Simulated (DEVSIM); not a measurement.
System: abrupt In0.49Ga0.51P p-n junction, at 350 K.

```csv
layer (left to right),material,thickness (μm),Nd (cm⁻³),Na (cm⁻³),τn (s),τp (s)
1,In0.49Ga0.51P,1.60,-,1.2e17,1.5e-8,1.5e-8
2,In0.49Ga0.51P,12.0,8.8e16,-,1.5e-8,1.5e-8
```

Left contact: ohmic. Right contact: ohmic. Voltage is applied to the left contact. Recombination: SRH at mid-gap. Mobility is μmin + (μ − μmin)/(1 + (N/Nref)^α).

Constants are typed, rounded textbook-type inputs, not results; the design itself was drawn at random and stands for no fabricated device. Values at 300 K; Nc and Nv go as T^1.5, mobilities as T to minus their exponent, the gap by Varshni's rule with the affinity fixed.

| parameter | In0.49Ga0.51P |
|---|---|
| gap (eV) | 1.89 |
| affinity (eV) | 4 |
| permittivity | 11.8 |
| Nc (cm⁻³) | 9e17 |
| Nv (cm⁻³) | 1.3e19 |
| μn (cm²/Vs) | 1500 |
| μp (cm²/Vs) | 80 |
| μn,min | 400 |
| μp,min | 15 |
| Nref,n | 2e16 |
| Nref,p | 1.5e17 |
| αn | 0.7 |
| αp | 0.8 |
| T exponent of μn | 1.66 |
| T exponent of μp | 2 |
| Varshni α (eV/K) | 0.0005 |
| Varshni β (K) | 250 |

Simulated with DEVSIM: 1D drift-diffusion, Boltzmann statistics, complete ionisation; no tunnelling, impact ionisation, image-force lowering or self-heating.

Task: Tabulate band edges, carrier densities and field at -20.0 V on the left contact.

Result: Energies count from the Fermi level of the right contact; mesh points crowd at the junctions.

```
x (μm)   Ec (eV)  Ev (eV)  n (cm⁻³)  p (cm⁻³)  field (V/cm)
-------  -------  -------  --------  --------  ------------
0.000     21.721   19.852     < 1e2    1.2e17           ≈ 0
0.02989   21.721   19.852     < 1e2    1.2e17           ≈ 0
0.09117   21.721   19.852     < 1e2    1.2e17           ≈ 0
0.2311    21.721   19.852     < 1e2    1.2e17           ≈ 0
0.6910    21.721   19.852     < 1e2    1.2e17           ≈ 0
1.169     21.721   19.852     < 1e2    1.2e17           ≈ 0
1.418     20.049   18.179     < 1e2     < 1e2       -250000
1.551     15.166   13.297     < 1e2     < 1e2       -490000
1.591     13.039   11.169     < 1e2     < 1e2       -560000
1.614     11.768    9.898     < 1e2     < 1e2       -560000
1.661      9.265    7.395     < 1e2     < 1e2       -500000
1.821      3.048    1.179     < 1e2     < 1e2       -280000
2.106      0.077   -1.792    8.8e16     < 1e2          -130
2.770      0.077   -1.793    8.8e16     < 1e2           ≈ 0
5.012      0.077   -1.793    8.8e16     < 1e2           ≈ 0
8.904      0.077   -1.793    8.8e16     < 1e2           ≈ 0
11.44      0.077   -1.793    8.8e16     < 1e2           ≈ 0
12.66      0.077   -1.793    8.8e16     < 1e2           ≈ 0
13.29      0.077   -1.793    8.8e16     < 1e2           ≈ 0
13.47      0.077   -1.793    8.8e16     < 1e2           ≈ 0
13.55      0.077   -1.793    8.8e16     < 1e2           ≈ 0
13.60      0.077   -1.793    8.8e16     < 1e2           ≈ 0
```
